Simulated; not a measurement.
## A self-consistent single point of LiMnPO₄ (Pnma, 28 atoms in the cell) with the unnamed code

Computed with PBEsol, default PAW files made with PBE (plane waves; the unnamed code).

Input as run:

Unnamed-code input:
```yaml
# LiMnPO4
crystal:
  lattice:
    - [10.51543800, 0.00000000, 0.00000000]
    - [0.00000000, 6.13233000, 0.00000000]
    - [0.00000000, 0.00000000, 4.76914300]
  atoms:
    - { symbol: Li, position: [0.00000000, 0.00000000, 0.00000000] }
    - { symbol: Li, position: [0.50000000, 0.00000000, 0.50000000] }
    - { symbol: Li, position: [0.00000000, 0.50000000, 0.00000000] }
    - { symbol: Li, position: [0.50000000, 0.50000000, 0.50000000] }
    - { symbol: Mn, position: [0.71830000, 0.25000000, 0.97190000], spin: 4.0 }
    - { symbol: Mn, position: [0.78170000, 0.75000000, 0.47190000], spin: 4.0 }
    - { symbol: Mn, position: [0.28170000, 0.75000000, 0.02810000], spin: 4.0 }
    - { symbol: Mn, position: [0.21830000, 0.25000000, 0.52810000], spin: 4.0 }
    - { symbol: P, position: [0.90770000, 0.25000000, 0.40810000] }
    - { symbol: P, position: [0.59230000, 0.75000000, 0.90810000] }
    - { symbol: P, position: [0.09230000, 0.75000000, 0.59190000] }
    - { symbol: P, position: [0.40770000, 0.25000000, 0.09190000] }
    - { symbol: O, position: [0.90320000, 0.25000000, 0.73360000] }
    - { symbol: O, position: [0.59680000, 0.75000000, 0.23360000] }
    - { symbol: O, position: [0.09680000, 0.75000000, 0.26640000] }
    - { symbol: O, position: [0.40320000, 0.25000000, 0.76640000] }
    - { symbol: O, position: [0.54390000, 0.25000000, 0.20730000] }
    - { symbol: O, position: [0.95610000, 0.75000000, 0.70730000] }
    - { symbol: O, position: [0.45610000, 0.75000000, 0.79270000] }
    - { symbol: O, position: [0.04390000, 0.25000000, 0.29270000] }
    - { symbol: O, position: [0.83910000, 0.04920000, 0.27810000] }
    - { symbol: O, position: [0.66090000, 0.95080000, 0.77810000] }
    - { symbol: O, position: [0.16090000, 0.54920000, 0.72190000] }
    - { symbol: O, position: [0.33910000, 0.45080000, 0.22190000] }
    - { symbol: O, position: [0.16090000, 0.95080000, 0.72190000] }
    - { symbol: O, position: [0.33910000, 0.04920000, 0.22190000] }
    - { symbol: O, position: [0.83910000, 0.45080000, 0.27810000] }
    - { symbol: O, position: [0.66090000, 0.54920000, 0.77810000] }
basis:
  ecutwfc: 420.0
kpoints:
  mp_grid: { grid: [2, 3, 3] }
hamiltonian:
  xc: pbesol
  pseudopotentials: { kind: paw }
magnetization:
  spin_polarized: true
scf:
  occupations: { method: cold, width: 0.1 }
output:
  forces: true
  eigenvalues: true
  stress: true
```

Log, with long lists cut:

```
WARN dft: RAYON_NUM_THREADS=1 ignored (pool sized by the plan → 1); use --threads N
Pseudopotentials: kind: paw
Pseudopotential: Li, paw, valence charge 3
Pseudopotential: Mn, paw, valence charge 15
Pseudopotential: P, paw, valence charge 5
Pseudopotential: O, paw, valence charge 6
Crystal: 28 atoms, lattice volume = 307.534 Å³
Basis set: ecut = 420 eV, 5989 PW (Γ), exchange–correlation on 144×90×64 points (8 copies of the dense FFT grid, shifted against one another)
Bands: 130, of which v1, the nominal top of the filled ones, is band 94 counted from 1 (93 counted from 0)
Symmetry: 8 space group operations
Space group: Pnma (ITA 62), of the structure as read, at distance tolerance 6.7e-5 Å
Magnetic group: BNS 62.441 (UNI 539), of the structure as read, at distance tolerance 6.7e-5 Å
k-points: 8 of 18
PAW frozen core: Mn, regenerated for the run's functional, and the local potential with it
PAW frozen core: P, regenerated for the run's functional, and the local potential with it
PAW frozen core: O, regenerated for the run's functional, and the local potential with it
Initial density: superposition of atomic densities (chi_scale 0.1, normalization cell, long waves kept (reshape's long-wave potential 0.20 eV rms))
Starting moments: Σ|m| = 16 μB on 4 of 28 sites
Initial wavefunctions: pseudopotential atomic-orbital guess
Eigensolver: davidson
Functional: x = pbesol(κ = 0.804, μ = 0.12345679012345678), c = pbesol(β = 0.046)
SCF iter   1: F=—  HF=-28257.094008 eV  |F-HF|=—  |Δ(HF+E_count)|=         —  Δρ=1.24e-1 (↑1.24e-1 ↓5.41e-2)  dr2=9.59e1  dr2_m=4.86e0  M=19.928 μB ∫|m|=19.928 μB  β_m=0.30  ethr=3.10e-3  ⟨swp⟩=6.1  Hψ=8837  notcnv=0  defer=217
Mixer restart at iter 1: flushing history
all-band conjugate gradients solve this SCF's bands
preconditioner: auto → Resta (q_TF=auto, 2.513 Å⁻¹)
spin=Collinear: Resta preconditioning applied to the charge; magnetization (m = ρ↑ − ρ↓) channel mixes plain (no charge-response kernel on spin).
SCF iter   2: F=—  HF=-28244.139674 eV  |F-HF|=—  |Δ(HF+E_count)|=    1.30e1  Δρ=6.33e-2 (↑6.33e-2 ↓2.52e-2)  dr2=1.83e1  dr2_m=3.14e0  M=20.000 μB ∫|m|=20.001 μB  β_m=0.40  ethr=3.10e-3  ⟨swp⟩=3.8  Hψ=4369  notcnv=0  defer=378
   [... lines left out ...]
Mixer restart at iter 10: flushing history
iteration 10: the input's own smearing fills from here on; a Gaussian of 0.1 eV has filled iterations ahead of it
SCF iter  11: F=—  HF=-28239.119091 eV  |F-HF|=—  |Δ(HF+E_count)|=   7.51e-7  S|Δr|=    0.00e0  Δρ=9.19e-6 (↑9.19e-6 ↓7.83e-6)  dr2=7.24e-7  dr2_m=1.14e-8  M=20.000 μB ∫|m|=20.007 μB  β_m=0.84  ethr=5.50e-10  ⟨swp⟩=2.6  Hψ=3363  notcnv=0  defer=368
SCF iter  12: F=—  HF=-28239.119091 eV  |F-HF|=—  |Δ(HF+E_count)|=   7.16e-9  S|Δr|=    0.00e0  Δρ=4.22e-6 (↑4.22e-6 ↓3.25e-6)  dr2=1.85e-7  dr2_m=2.92e-9  M=20.000 μB ∫|m|=20.007 μB  β_m=0.86  ethr=3.85e-10  ⟨swp⟩=2.2  Hψ=3284  notcnv=0  defer=368
SCF iter  13: F=-28239.119091 eV  HF=-28239.119091 eV  |F-HF|=1.22e-8  |Δ(HF+E_count)|=   8.54e-8  S|Δr|=    0.00e0  Δρ=2.08e-6 (↑2.08e-6 ↓1.23e-6)  dr2=3.57e-8  dr2_m=1.62e-9  M=20.000 μB ∫|m|=20.007 μB  ethr=5.32e-11  ⟨swp⟩=16.7  Hψ=11443  notcnv=0
SCF 1 converged in 13 iterations: F = -28239.119091 eV  dr2 = 3.57e-8
WARN: an SCF from antiferromagnetic starting moments (0.00, 0.00, 0.00, 0.00, 4.59, -4.59, -4.59, 4.59, 0.00, 0.00, 0.00, 0.00, 0.00, 0.00, 0.00, 0.00, 0.00, …
Stability not checked (fill_not_monotonic)
SCF converged after 13 iterations
Magnetization: 20.0000 μB (104.0000 up, 84.0000 down)
Absolute magnetization: 20.0075 μB (∫|ρ↑−ρ↓|, with the PAW one-centre terms)
Spin contamination: 0.0182 ħ² per cell (⟨S²⟩ above its minimum at these occupations)
Per-site moments (μB) at R_I (Å): [(0.001011568842581923, 0.8762161769734355), (0.0010115688425815757, 0.8762161769734355), (0.0010115688425811273, 0.8762161769734355), (0.001011568842581276, 0.8762161769734355), (4.146644444286437, [...]
Free energy (F): -28239.119091 eV
Harris-Foulkes:  -28239.119091 eV  (|F-HF|=1.22e-8)
Internal energy: -28239.119091 eV  (E = F + TS)
E sigma→0 (E₀):  -28239.119091 eV
Fermi energy:    8.598588 eV
Step filling:    the computed levels leave a gap of 2.1294 eV = 21.3 smearing widths
--- Per-component energies (eV) ---
  E_band       = -1907.841180
  E_kinetic    = 4425.803660
  E_local      = -17079.511811  (includes V_loc(G=0)·N_el)
  E_nonlocal   = 1792.433215
  E_hartree    = 6612.309139
   [... lines left out ...]
  max |Σ_I F_I| component: 1.67e-16 eV/Å
--- Stress (GPa, compression-positive) ---
       -0.459216       0.000000       0.000000
        0.000000      -1.020900       0.000000
        0.000000       0.000000      -3.580744
  P = ⅓ Tr σ = -1.6870 GPa (-16.870 kbar)
  The stress holds the Pulay correction. Without it, at fixed plane waves, as pw.x and ABINIT print it: P = -2.3589 GPa
--- Band table (eV; the first three rows and the last of 16) ---
  k-point 0 ↑: bands = ["-73.2180", "-73.2180", "-73.2179", "-73.2179", "-42.1806", "-42.1806", "-42.1790", "-42.1790", "-42.0830", "-42.0830", "-42.0828", "-42.0828", "-42.0646", "-42.0646", "-42.0619", "-42.0619", "-36.9861", "-36.9861", [...]
  k-point 1 ↑: bands = ["-73.2180", "-73.2180", "-73.2179", "-73.2179", "-42.1802", "-42.1802", "-42.1794", "-42.1794", "-42.0829", "-42.0829", "-42.0828", "-42.0828", "-42.0640", "-42.0640", "-42.0626", "-42.0626", "-36.9860", "-36.9860", [...]
  k-point 2 ↑: bands = ["-73.2180", "-73.2180", "-73.2179", "-73.2179", "-42.1802", "-42.1802", "-42.1794", "-42.1794", "-42.0829", "-42.0829", "-42.0828", "-42.0828", "-42.0640", "-42.0640", "-42.0626", "-42.0626", "-36.9840", "-36.9840", [...]
  k-point 7 ↓: bands = ["-68.2899", "-68.2899", "-68.2898", "-68.2898", "-37.3526", "-37.3526", "-37.3520", "-37.3520", "-37.2295", "-37.2295", "-37.2294", "-37.2294", "-37.2215", "-37.2215", "-37.2204", "-37.2204", "-36.9829", "-36.9829", [...]
```

The run converged in 13 iterations.

The starting cell comes from a database of published, mostly measured structures (it also holds non-ambient and calculated ones), without a prior relaxation at this level. Its lattice was rescaled by a random factor within 2.5 % of one. The magnetic order is the one reached from the typed start; others were not searched systematically. The program warned that, by what it read of turns of the moments, another magnetic order lies lower. Forces in this geometry exceed 1 eV/Å. The unnamed code's pressure includes its estimate of the finite-basis (Pulay) stress. Without the estimate this run gives -2.36 GPa.

Cost on one core of a shared machine: roughly 60 s.
